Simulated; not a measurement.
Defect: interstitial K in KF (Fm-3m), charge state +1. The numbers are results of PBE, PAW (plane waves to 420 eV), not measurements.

64-site cell at the relaxed PBE lattice, the Γ point alone, smearing 0.01 eV, spin-restricted, no finite-size correction. Energies are static. The charge state is imposed; whether it is stable for some Fermi level was not computed. Sites that were not tried may lie lower.

Barriers: single points on a 2×2×2 k-point mesh shifted by half a step at the bands' geometries.

Relaxed starting cell (atoms counted from 1):

```yaml
crystal:
  lattice:
    - [10.84120, 0.00000, 0.00000]
    - [0.00000, 10.84120, 0.00000]
    - [0.00000, 0.00000, 10.84120]
  atoms:
    - { symbol: K, position: [0.00024, 0.00014, 0.00092] }
    - { symbol: K, position: [0.99513, 0.99500, 0.50114] }
    - { symbol: K, position: [0.99475, 0.50041, 0.99565] }
    - { symbol: K, position: [0.99863, 0.50118, 0.50185] }
    - { symbol: K, position: [0.50040, 0.99462, 0.99546] }
    - { symbol: K, position: [0.50132, 0.99864, 0.50186] }
    - { symbol: K, position: [0.50096, 0.50090, 0.99940] }
    - { symbol: K, position: [0.52902, 0.52936, 0.53031] }
    - { symbol: F, position: [0.25111, 0.00051, 0.00146] }
    - { symbol: F, position: [0.24824, 0.99462, 0.50303] }
    - { symbol: F, position: [0.24778, 0.50207, 0.99529] }
    - { symbol: F, position: [0.24714, 0.50297, 0.50351] }
    - { symbol: F, position: [0.74932, 0.00085, 0.00160] }
    - { symbol: F, position: [0.74995, 0.00054, 0.49978] }
    - { symbol: F, position: [0.74961, 0.49906, 0.00132] }
    - { symbol: F, position: [0.75550, 0.50215, 0.50294] }
    - { symbol: K, position: [0.99869, 0.24908, 0.24994] }
    - { symbol: K, position: [0.99504, 0.24989, 0.75608] }
    - { symbol: K, position: [0.99491, 0.75529, 0.25059] }
    - { symbol: K, position: [0.00030, 0.75008, 0.75079] }
    - { symbol: K, position: [0.52882, 0.22042, 0.22180] }
    - { symbol: K, position: [0.50128, 0.24898, 0.75223] }
    - { symbol: K, position: [0.50105, 0.75134, 0.24986] }
    - { symbol: K, position: [0.50040, 0.75538, 0.75620] }
    - { symbol: F, position: [0.24753, 0.24743, 0.24791] }
    - { symbol: F, position: [0.24825, 0.24803, 0.75607] }
    - { symbol: F, position: [0.24794, 0.75565, 0.24901] }
    - { symbol: F, position: [0.25115, 0.74959, 0.75051] }
    - { symbol: F, position: [0.75546, 0.24781, 0.24899] }
    - { symbol: F, position: [0.74985, 0.25104, 0.75050] }
    - { symbol: F, position: [0.74973, 0.74943, 0.25164] }
    - { symbol: F, position: [0.74932, 0.74920, 0.74988] }
    - { symbol: K, position: [0.24913, 0.99864, 0.25006] }
    - { symbol: K, position: [0.24994, 0.99484, 0.75614] }
    - { symbol: K, position: [0.22124, 0.52889, 0.22209] }
    - { symbol: K, position: [0.24909, 0.50103, 0.75216] }
    - { symbol: K, position: [0.75559, 0.99461, 0.25047] }
    - { symbol: K, position: [0.75022, 0.00019, 0.75067] }
    - { symbol: K, position: [0.75154, 0.50085, 0.24983] }
    - { symbol: K, position: [0.75553, 0.50030, 0.75626] }
    - { symbol: F, position: [0.00068, 0.00054, 0.25177] }
    - { symbol: F, position: [0.00100, 0.00100, 0.75004] }
    - { symbol: F, position: [0.99458, 0.50202, 0.24887] }
    - { symbol: F, position: [0.00061, 0.49921, 0.75040] }
    - { symbol: F, position: [0.50218, 0.99400, 0.24877] }
    - { symbol: F, position: [0.49937, 0.00037, 0.75042] }
    - { symbol: F, position: [0.50342, 0.50354, 0.24730] }
    - { symbol: F, position: [0.50208, 0.50200, 0.75662] }
    - { symbol: K, position: [0.24907, 0.24917, 0.99926] }
    - { symbol: K, position: [0.22186, 0.22163, 0.52907] }
    - { symbol: K, position: [0.24986, 0.75522, 0.99582] }
    - { symbol: K, position: [0.24928, 0.75145, 0.50184] }
    - { symbol: K, position: [0.75530, 0.24972, 0.99568] }
    - { symbol: K, position: [0.75186, 0.24907, 0.50191] }
    - { symbol: K, position: [0.74991, 0.74990, 0.00092] }
    - { symbol: K, position: [0.75553, 0.75545, 0.50091] }
    - { symbol: F, position: [0.00051, 0.25104, 0.00145] }
    - { symbol: F, position: [0.99495, 0.24816, 0.50288] }
    - { symbol: F, position: [0.00090, 0.74926, 0.00171] }
    - { symbol: F, position: [0.00068, 0.74972, 0.49991] }
    - { symbol: F, position: [0.50203, 0.24778, 0.99528] }
    - { symbol: F, position: [0.50342, 0.24696, 0.50375] }
    - { symbol: F, position: [0.49909, 0.74953, 0.00121] }
    - { symbol: F, position: [0.50222, 0.75576, 0.50296] }
    - { symbol: K, position: [0.37610, 0.37555, 0.37558] }
```
Cell charge +1.

End state 1 differs by these moves (Å; atoms that move under 0.08 Å are left out):

| atom | element | Δx | Δy | Δz |
|---|---|---|---|---|
| 2 | K | 0.11 | 0.00 | 0.00 |
| 3 | K | 0.12 | 0.00 | 0.00 |
| 8 | K | -0.62 | 0.00 | 0.00 |
| 11 | F | 0.03 | -0.03 | 0.07 |
| 18 | K | 0.11 | 0.00 | 0.00 |
| 19 | K | 0.12 | 0.00 | 0.00 |
| 21 | K | -0.62 | 0.00 | 0.00 |
| 31 | F | 0.03 | 0.07 | -0.03 |
| 34 | K | 0.00 | 0.06 | -0.06 |
| 35 | K | 0.30 | -0.30 | 0.30 |
| 38 | K | 0.00 | -0.06 | 0.06 |
| 39 | K | 0.30 | 0.30 | -0.30 |
| 43 | F | 0.12 | 0.00 | 0.00 |
| 50 | K | 0.29 | 0.30 | -0.29 |
| 51 | K | 0.01 | -0.06 | 0.06 |
| 54 | K | 0.29 | -0.29 | 0.30 |
| 55 | K | 0.01 | 0.06 | -0.06 |
| 58 | F | 0.12 | 0.00 | 0.00 |
| 65 | K | 2.69 | 0.00 | 0.00 |

What is the computed forward and backward barriers to end state 1 (PBE, PAW)?

forward 0.48 eV, backward 0.48 eV; at the saddle point atom 65 has neighbours 2 F at 2.32, F at 2.97, F at 2.99, F at 3.01, F at 3.02; 2 K at 2.76 Å. The program found a first-order saddle point.
